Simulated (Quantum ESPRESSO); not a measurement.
Worked example: self-consistent single point of a (111) slab of WC (cut from a parent of space group no. 187; 8 atoms in the cell) in Quantum ESPRESSO

Method of the run: PBE, PseudoDojo standard norm-conserving (PBE) pseudopotentials (plane waves; Quantum ESPRESSO).

This input was run:

```fortran
&control
 calculation = 'scf',
 outdir = './tmp',
 pseudo_dir = './',
 tprnfor = .true.,
 tstress = .true.,
/
&system
 ibrav = 0,
 nat = 8,
 ntyp = 2,
 ecutwfc = 85,
 occupations = 'smearing',
 smearing = 'fermi-dirac',
 degauss = 0.0036749,
/
&electrons
 conv_thr = 1.0d-9,
 mixing_beta = 0.3,
 mixing_mode = 'local-TF',
/
ATOMIC_SPECIES
W    183.8400  W.upf
C     12.0110  C.upf
ATOMIC_POSITIONS crystal
W     0.4160530000    0.4160530000    0.3884820000
W     0.8116950000    0.8116950000    0.4776960000
W     0.2073370000    0.2073370000    0.5669110000
W     0.6029780000    0.6029780000    0.6561260000
C     0.8848990000    0.5515660000    0.3438740000
C     0.2805410000    0.9472080000    0.4330890000
C     0.6761830000    0.3428490000    0.5223040000
C     0.0718240000    0.7384910000    0.6115180000
K_POINTS automatic
5 5 1  0 0 0
CELL_PARAMETERS angstrom
   4.0692720000     0.0000000000     0.0000000000
   0.9355200000     3.9602760000     0.0000000000
   0.0000000000     0.0000000000    14.5402000000
```

The program printed (abridged):

```
     G-vector sticks info
     --------------------
     sticks:   dense  smooth     PW     G-vecs:    dense   smooth      PW
     Sum        1555    1555    429               167503   167503   24641

     bravais-lattice index     =            0
     lattice parameter (alat)  =       7.6898  a.u.
     unit-cell volume          =    1581.2814 (a.u.)^3
     number of atoms/cell      =            8
     number of atomic types    =            2
     number of electrons       =        72.00
     number of Kohn-Sham states=           43
     kinetic-energy cutoff     =      85.0000  Ry
     charge density cutoff     =     340.0000  Ry
     scf convergence threshold =      1.0E-09
     mixing beta               =       0.3000
     number of iterations used =            8  local-TF  mixing
     Exchange-correlation= PBE
                           (   1   4   3   4   0   0   0)

     crystal axes: (cart. coord. in units of alat)
               a(1) = (   1.000000   0.000000   0.000000 )
               a(2) = (   0.229899   0.973215   0.000000 )
               a(3) = (   0.000000   0.000000   3.573170 )

     reciprocal axes: (cart. coord. in units 2 pi/alat)
               b(1) = (  1.000000 -0.236226  0.000000 )
               b(2) = (  0.000000  1.027522  0.000000 )
               b(3) = (  0.000000  0.000000  0.279864 )

     ./W.upf
     Pseudo is Norm-conserving + core correction, Zval = 14.0
     Using radial grid of 1396 points,  8 beta functions with:

     ./C.upf
     Pseudo is Norm-conserving + core correction, Zval =  4.0
     Using radial grid of 1248 points,  4 beta functions with:

     atomic species   valence    mass     pseudopotential
     W                14.00   183.84000     W ( 1.00)
     C                 4.00    12.01100     C ( 1.00)

     No symmetry found

   Cartesian axes

     site n.     atom                  positions (alat units)
         1        W      tau(   1) = (   0.5117030   0.4049090   1.3881122  )
         2        W      tau(   2) = (   0.9983026   0.7899536   1.7068889  )
         3        W      tau(   3) = (   0.2550035   0.2017835   2.0256693  )
         4        W      tau(   4) = (   0.7416018   0.5868272   2.3444496  )
         5        C      tau(   5) = (   1.0117033   0.5367922   1.2287202  )
         6        C      tau(   6) = (   0.4983028   0.9218369   1.5475006  )
         7        C      tau(   7) = (   0.7550035   0.3336657   1.8662809  )
         8        C      tau(   8) = (   0.2416021   0.7187104   2.1850577  )

     number of k points=    13  Fermi-Dirac smearing, width (Ry)=  0.0037
                       cart. coord. in units 2pi/alat
        k(    1) = (   0.0000000   0.0000000   0.0000000), wk =   0.0800000
        k(    2) = (   0.0000000   0.2055045   0.0000000), wk =   0.1600000
        k(    3) = (   0.0000000   0.4110089   0.0000000), wk =   0.1600000
   [... 10 lines left out ...]

     Dense  grid:   167503 G-vectors     FFT dimensions: (  45,  45, 162)

     Initial potential from superposition of free atoms

     starting charge      71.9978, renormalised to      72.0000

     negative rho (up, down):  2.095E-06 0.000E+00

     Self-consistent Calculation

     iteration #  1     ecut=    85.00 Ry     beta= 0.30
     Davidson diagonalization with overlap
     ethr =  1.00E-02,  avg # of iterations =  2.0

     total energy              =    -654.51897364 Ry
     estimated scf accuracy    <       4.39882308 Ry

     iteration #  2     ecut=    85.00 Ry     beta= 0.30
     Davidson diagonalization with overlap
     ethr =  6.11E-03,  avg # of iterations =  1.0

     total energy              =    -654.17492607 Ry
     estimated scf accuracy    <       1.87579238 Ry

     iteration #  3     ecut=    85.00 Ry     beta= 0.30
     Davidson diagonalization with overlap
     ethr =  2.61E-03,  avg # of iterations =  2.0

     total energy              =    -654.34061695 Ry
     estimated scf accuracy    <       0.43108692 Ry

   [... 20 blocks of this kind left out ...]

     iteration # 24     ecut=    85.00 Ry     beta= 0.30
     Davidson diagonalization with overlap
     ethr =  4.22E-12,  avg # of iterations =  3.5

     total energy              =    -654.41246893 Ry
     estimated scf accuracy    <          1.1E-09 Ry

     iteration # 25     ecut=    85.00 Ry     beta= 0.30
     Davidson diagonalization with overlap
     ethr =  1.52E-12,  avg # of iterations =  3.2

     End of self-consistent calculation

          k = 0.0000 0.0000 0.0000 ( 20907 PWs)   bands (ev):

   -69.8418 -69.8120 -69.5534 -69.4660 -34.2864 -34.1896 -34.1751 -34.0342
   -33.9498 -33.9349 -33.8333 -33.7523 -33.7337 -33.6315 -33.5652 -33.5305
    -8.8603  -6.5839  -6.3926  -4.9741  -1.1369  -1.0505  -0.9196  -0.0514
     0.2456   0.7656   0.8755   1.3246   1.7317   1.9836   2.7326   2.9874
     3.2154   3.3413   4.0250   4.6320   5.1545   5.2161   6.1702   6.5247
     6.9171   7.3727   7.6373

          k = 0.0000 0.2055 0.0000 ( 20949 PWs)   bands (ev):

   -69.8411 -69.8115 -69.5523 -69.4680 -34.2989 -34.2088 -34.1677 -34.0201
   -33.9777 -33.9212 -33.8438 -33.7550 -33.7294 -33.6123 -33.5702 -33.5296
    -8.4902  -6.4572  -6.3357  -5.1003  -1.4568  -1.0817  -0.7213  -0.2113
     0.3518   0.7992   1.0169   1.3991   1.8922   2.0709   2.6003   2.9345
     3.1759   3.4482   4.1705   4.5562   4.8506   5.2135   5.9507   6.2860
     6.6865   7.1727   7.6956

   [... 11 blocks of this kind left out ...]

     the Fermi energy is     4.6328 ev

!    total energy              =    -654.41246892 Ry
     estimated scf accuracy    <          4.3E-10 Ry
     smearing contrib. (-TS)   =      -0.00357376 Ry
     internal energy E=F+TS    =    -654.40889516 Ry

     The total energy is F=E-TS. E is the sum of the following terms:
     one-electron contribution =   -2186.51116450 Ry
     hartree contribution      =    1097.19894394 Ry
     xc contribution           =    -148.72806350 Ry
     ewald contribution        =     583.63138889 Ry

     convergence has been achieved in  25 iterations

     Forces acting on atoms (cartesian axes, Ry/au):

     atom    1 type  1   force =    -0.02856780    0.06232862   -0.03447954
     atom    2 type  1   force =     0.00624517   -0.03009503   -0.01846088
     atom    3 type  1   force =     0.00744465   -0.02363865    0.00562023
     atom    4 type  1   force =    -0.00674718    0.02584075   -0.10909605
     atom    5 type  2   force =    -0.00832885   -0.04407924    0.07157273
     atom    6 type  2   force =     0.03052261    0.00931351    0.03089199
     atom    7 type  2   force =    -0.01632835    0.01650992    0.03325333
     atom    8 type  2   force =     0.01575975   -0.01617988    0.02069818

     Total force =     0.179242     Total SCF correction =     0.000058

          total   stress  (Ry/bohr**3)                   (kbar)     P=      -77.75
  -0.00067660  -0.00012179   0.00005461          -99.53      -17.92        8.03
  -0.00012179  -0.00051312   0.00001727          -17.92      -75.48        2.54
   0.00005461   0.00001727  -0.00039581            8.03        2.54      -58.23

   JOB DONE.
```

The run converged in 25 iterations.

The starting cell comes from a database of computed structures (which also holds hypothetical and non-ambient phases and stackings), without a prior relaxation at this level. The slab is cut from that crystal, and its faces are unrelaxed. Its lattice was rescaled in the plane by a random factor within 2.5 % of one. Spin polarisation is off. The two faces of this cut differ, and no dipole correction was used. Forces in this geometry exceed 1 eV/Å.

Cost on one core of a shared machine: roughly 5 min.
